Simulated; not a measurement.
The reference is AlRu in the CsCl type structure (space group Pm-3m, No. 221; a = 3.004 Å). Axes: x, y, z lie along the cube axes.

All numbers come from DFT with PBE, PAW potentials and a 420 eV plane-wave cutoff, without spin-orbit coupling.

Before the change:

The shortest interatomic distance is 2.601 Å.

Modification: a free-standing slab of 5 layers (10 atoms, 2 a layer) is cut normal to [110], with 15 Å of vacuum and the in-plane cell held at bulk.

**Question.** How does this affect the excess energy per area of both faces?

**Answer.** The excess energy per area of both faces (slab less bulk energy over the cell's area: twice a surface energy) comes out as 4.5 J/m² (uncertain by up to 0.1 J/m²).

**Question.** What does the calculation give for the change of the spacing d23 from its bulk value of 2.124 Å after the change?

**Answer.** The change of the spacing d23 from its bulk value of 2.124 Å is -0.6 %.

**Question.** How does this affect the shortest interatomic distance?

**Answer.** The shortest interatomic distance shrinks by 0.019 Å to 2.582 Å.

**Question.** What happens to the change of the spacing d12 from its bulk value of 2.124 Å?

**Answer.** The change of the spacing d12 from its bulk value of 2.124 Å is -0.6 %.

Slab and bulk use different k-meshes, which limits the precision of the excess energy. No phonon test of stability was made. The final runs are not spin-polarised.
